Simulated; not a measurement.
The reference is W in the bcc (W type) structure (space group Im-3m, No. 229; a = 3.184 Å; relaxed with 0.1 eV smearing). Axes: x, y, z lie along the cube axes.

Structures relaxed with DFT with PBE, PAW potentials and a 420 eV plane-wave cutoff, spin-orbit coupling left out.

Base:

Simulated powder pattern, Cu Kα1, λ = 1.54056 Å (kinematic, ideal powder, no thermal factors, no anomalous dispersion; the 14 strongest lines at most, above 2 %, up to 2θ = 90°):

| 2θ (°) | I/Imax (%) | hkl |
|---|---|---|
| 40.02 | 100 | (110) |
| 57.88 | 17 | (200) |
| 72.69 | 36 | (211) |
| 86.36 | 12 | (220) |

After one change:

Simulated powder pattern, Cu Kα1, λ = 1.54056 Å (kinematic, ideal powder, no thermal factors, no anomalous dispersion; the 14 strongest lines at most, above 2 %, up to 2θ = 90°):

```tsv
2θ (°)	I/Imax (%)
39.63	51
39.97	100
57.29	18
58.33	8.5
72.14	37
72.83	18
85.36	6.1
86.25	12
```

Task: Name the change that was made.
A. isotropic strain −5.83 %
B. biaxial strain +0.94 %, plane normal [001], relaxed out of plane
C. uniaxial strain ε_zz = +5.02 %
D. biaxial strain −3.42 %, plane normal [001], relaxed out of plane

Result: B, biaxial strain +0.94 %, plane normal [001], relaxed out of plane. Its volume per atom is 16.32 Å³ against 16.14 Å³, and its space group is I4/mmm (No. 139).

Stability against distortions was not tested. The final runs are not spin-polarised.
